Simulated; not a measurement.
Start of a relaxation of (GaAs)6/(InP)6 zinc blende (001) superlattice on InP +3.0%:

```yaml
crystal:
  lattice:
    - [4.34119, 0.00000, 0.00000]
    - [0.00000, 4.34119, 0.00000]
    - [0.00000, 0.00000, 33.91383]
  atoms:
    - { symbol: Ga, position: [0.00000, 0.00000, 0.00000] }
    - { symbol: As, position: [0.50000, 0.00000, 0.04035] }
    - { symbol: Ga, position: [0.50000, 0.50000, 0.08070] }
    - { symbol: As, position: [0.00000, 0.50000, 0.12106] }
    - { symbol: Ga, position: [0.00000, 0.00000, 0.16141] }
    - { symbol: As, position: [0.50000, 0.00000, 0.20176] }
    - { symbol: Ga, position: [0.50000, 0.50000, 0.24211] }
    - { symbol: As, position: [0.00000, 0.50000, 0.28246] }
    - { symbol: Ga, position: [0.00000, 0.00000, 0.32281] }
    - { symbol: As, position: [0.50000, 0.00000, 0.36317] }
    - { symbol: Ga, position: [0.50000, 0.50000, 0.40352] }
    - { symbol: As, position: [0.00000, 0.50000, 0.44387] }
    - { symbol: In, position: [0.00000, 0.00000, 0.48554] }
    - { symbol: P, position: [0.50000, 0.00000, 0.52852] }
    - { symbol: In, position: [0.50000, 0.50000, 0.57150] }
    - { symbol: P, position: [0.00000, 0.50000, 0.61448] }
    - { symbol: In, position: [0.00000, 0.00000, 0.65746] }
    - { symbol: P, position: [0.50000, 0.00000, 0.70044] }
    - { symbol: In, position: [0.50000, 0.50000, 0.74343] }
    - { symbol: P, position: [0.00000, 0.50000, 0.78641] }
    - { symbol: In, position: [0.00000, 0.00000, 0.82939] }
    - { symbol: P, position: [0.50000, 0.00000, 0.87237] }
    - { symbol: In, position: [0.50000, 0.50000, 0.91535] }
    - { symbol: P, position: [0.00000, 0.50000, 0.95833] }
```

Level of theory: PBE (plane waves to 420 eV, PAW). Scalar-relativistic, without spin–orbit coupling. Its k-point mesh 7×7×1, Fermi–Dirac width 0.01 eV.

Held fixed: cell quantities a, b, angles; free forces relaxed under 0.02 eV/Å.

**Question.** What does it relax into, and how much energy is released?

**Answer.** The energy falls by 0.149 eV, and the end has space group Pmm2, which the start had and the run cannot lower.

```yaml
crystal:
  lattice:
    - [4.34119, 0.00000, 0.00000]
    - [0.00000, 4.34119, 0.00000]
    - [0.00000, 0.00000, 33.49099]
  atoms:
    - { symbol: Ga, position: [0.00000, 0.00000, 0.99814] }
    - { symbol: As, position: [0.50000, 0.00000, 0.03826] }
    - { symbol: Ga, position: [0.50000, 0.50000, 0.07844] }
    - { symbol: As, position: [0.00000, 0.50000, 0.11877] }
    - { symbol: Ga, position: [0.00000, 0.00000, 0.15906] }
    - { symbol: As, position: [0.50000, 0.00000, 0.19934] }
    - { symbol: Ga, position: [0.50000, 0.50000, 0.23965] }
    - { symbol: As, position: [0.00000, 0.50000, 0.27993] }
    - { symbol: Ga, position: [0.00000, 0.00000, 0.32026] }
    - { symbol: As, position: [0.50000, 0.00000, 0.36053] }
    - { symbol: Ga, position: [0.50000, 0.50000, 0.40092] }
    - { symbol: As, position: [0.00000, 0.50000, 0.44085] }
    - { symbol: In, position: [0.00000, 0.00000, 0.48749] }
    - { symbol: P, position: [0.50000, 0.00000, 0.53061] }
    - { symbol: In, position: [0.50000, 0.50000, 0.57374] }
    - { symbol: P, position: [0.00000, 0.50000, 0.61676] }
    - { symbol: In, position: [0.00000, 0.00000, 0.65981] }
    - { symbol: P, position: [0.50000, 0.00000, 0.70284] }
    - { symbol: In, position: [0.50000, 0.50000, 0.74589] }
    - { symbol: P, position: [0.00000, 0.50000, 0.78891] }
    - { symbol: In, position: [0.00000, 0.00000, 0.83196] }
    - { symbol: P, position: [0.50000, 0.00000, 0.87498] }
    - { symbol: In, position: [0.50000, 0.50000, 0.91802] }
    - { symbol: P, position: [0.00000, 0.50000, 0.96130] }
```
